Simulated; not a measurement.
We look at the surface energy of the La(0001) slab, the mean of its two faces. Reaction: 7 La (P6₃/mmc) → cell A.

Cell A: a slab of La (P6₃/mmc) cut along (0001), 7 atoms, hexagonal cell of 3.78 Å (12.4 Å²), symmetry P-6m2, 18.2 Å thick under 16 Å of vacuum, in-plane vectors held at the crystal's; planes from bottom to top: La × 7; all atoms within 0.5 Å of the crystal's sites, so no reconstruction; spin state with PBE: run without spin, k-point mesh 14×14×1.
```yaml
crystal:
  lattice:
    - [3.78061, 0.00000, 0.00000]
    - [1.89031, 3.27411, 0.00000]
    - [0.00000, 0.00000, 34.25057]
  atoms:
    - { symbol: La, position: [0.00000, 0.00000, 0.23454] }
    - { symbol: La, position: [0.66667, 0.66667, 0.31971] }
    - { symbol: La, position: [0.00000, 0.00000, 0.41140] }
    - { symbol: La, position: [0.66667, 0.66667, 0.50000] }
    - { symbol: La, position: [0.00000, 0.00000, 0.58860] }
    - { symbol: La, position: [0.66667, 0.66667, 0.68029] }
    - { symbol: La, position: [0.00000, 0.00000, 0.76546] }
```

Reference: La (P6₃/mmc), 2 atoms in the cell (simple hcp, stacked ABAB; lanthanum's stable form at room temperature is double hcp, with 4 atoms in the cell and the same space group), a perfect crystal on lattice vectors that match the other cells', k-point mesh 14×14×8 on the run's own vectors.

Plane-wave PAW calculations with the program, its default PAW set, cutoff 420 eV, 500 eV for r2SCAN. The structures are at rest with PBE, within the held lattices; other levels are single points on them. Neutral cells; Fermi-Dirac smearing of at most 0.10 eV in the solids, energies taken to zero width. The lattices are those relaxed with PBE, so at other levels the solids can be strained, which adds to the spread. A dispersion term (D3(BJ), or D4 for r2SCAN) was computed beside these levels and is taken off wherever the name lacks it. Static lattices, no vibrational contributions. The structures are the rest points that the relaxations reached, not proven lowest. The runs are scalar-relativistic, without spin-orbit coupling. No correction for cell size.

**Question.** Predict the value from PBE.

**Answer.** 0.72 J/m², for 7 La (P6₃/mmc) → cell A.

**Question.** List the value at the remaining levels and say how far they part.

**Answer.** 
```json
[
 {"Functional": "r2SCAN", "value (J/m²)": "0.77", "less PBE": "0.05"}
]
```

The levels span 0.05 J/m², from PBE (0.72) to r2SCAN (0.77).
